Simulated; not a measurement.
Li2S: uniaxial strain ε_zz = −2.00 %

Base system: Li$_{2}$S in the anti-fluorite structure (space group Fm-3m, No. 225; a = 5.706 Å). Axes: x, y, z lie along the cube axes.

It is then changed as follows: the cell is compressed by 2.00 % along z with no lateral relaxation; the atoms relax in the strained cell.

Computed with PBE (PAW, spin-orbit coupling left out). Settings: 10×10×10 k-points, 0.05 eV Fermi–Dirac smearing.

The space group goes from Fm-3m (No. 225) to I4/mmm (No. 139) and the shortest interatomic distance drops by 0.0164 Å (2.471 Å → 2.454 Å). The energy goes up by 1.7 meV/atom and the band gap shrinks by 0.11 eV, from 3.39 eV to 3.28 eV. The gap character amounts to indirect, Γ → M and the smallest direct gap increases by 0.06 eV to 4.31 eV. The electron mass goes from 0.64 mₑ along k, 0.34 mₑ across (at X) to 0.62 mₑ along k, 0.35 mₑ across (at X) and the hole mass comes out as 0.48 mₑ along z, 0.92 mₑ across (at Γ). The valence-band top at Γ (three highest levels, from the VBM) changes from 0.00, 0.00, 0.00 eV to 0.00, -0.06, -0.06 eV and the stress (xx, yy, zz, yz, xz, xy; compression positive) comes out as (0.41, 0.41, 1.73, 0.00, 0.00, 0.00) GPa.

Cost of the whole job for the changed cell (relaxation, final SCF and bands): around 10 core-seconds (rough).

Effective masses come from finite differences of ±0.01 Å⁻¹. Along k means along the line from Γ to the band edge. No phonon test of stability was made. k-point labels follow each cell's own Brillouin zone.
